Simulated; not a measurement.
Starting structure for a constructed model of the (111) surface of fcc Ir, (√3x√3)R30° surface alloy, Bi on one Ir site of the top plane (bottom of the slab: a bare face, its two planes held).

```xyz
18
Lattice="4.1058 2.3705 0.0000 -4.1058 2.3705 0.0000 0.0000 0.0000 27.5000" Properties=species:S:1:pos:R:3 pbc="T T T"
Ir    -2.7372     1.5803     8.1557
Ir     0.0000     1.5803     8.1557
Ir     2.7372     1.5803     8.1557
Ir    -1.3686     0.7902    10.3906
Ir     1.3686     0.7902    10.3906
Ir     0.0000     3.1606    10.3906
Ir     0.0000     0.0000    12.6255
Ir    -1.3686     2.3705    12.6255
Ir     1.3686     2.3705    12.6255
Ir    -2.7372     1.5803    14.8605
Ir     0.0000     1.5803    14.8605
Ir     2.7372     1.5803    14.8605
Ir    -1.3686     0.7902    17.0954
Ir     1.3686     0.7902    17.0954
Ir     0.0000     3.1606    17.0954
Bi     0.0000     0.0000    19.3443
Ir    -1.3686     2.3705    19.3443
Ir     1.3686     2.3705    19.3443
```

Method: PBE (plane waves to 420 eV, PAW).

Set-up: 18 atoms, 11.2 Å thick at the start with caps and adatoms (thin: gaps and levels are the slab's own); mesh 9x9x1; 0.1 eV smearing; dipole correction on; 6 atoms held, the rest relaxed; symmetry of the start imposed; no spin, no spin-orbit, no U. Held atoms (counted from 1): 1, 2, 3, 4, 5, 6.

Question: Which atoms move most when this structure relaxes, how far, and what energy is gained?

Answer: the energy falls by 1.72 eV; 3 Bi–Ir bonds broke. It is one candidate, not shown to be the stable structure of the face. Moves over a fifth of the largest (Å, atoms counted from 1):

```
atom    Δx    Δy    Δz
----  ----  ----  ----
Bi16  0.00  0.00  1.18
```

Path of the relaxation:

| step | E − E_final (eV) | largest force component (eV/Å) |
|---|---|---|
| 1 | 1.722 | 3.391 |
| 2 | 1.144 | 1.728 |
| 3 | 0.775 | 1.296 |
| 4 | 0.487 | 1.301 |
| 6 | 0.057 | 0.522 |
| 7 | 0.001 | 0.053 |
| 8 | 0.000 | 0.032 |
| 9 | 0.000 | 0.003 |
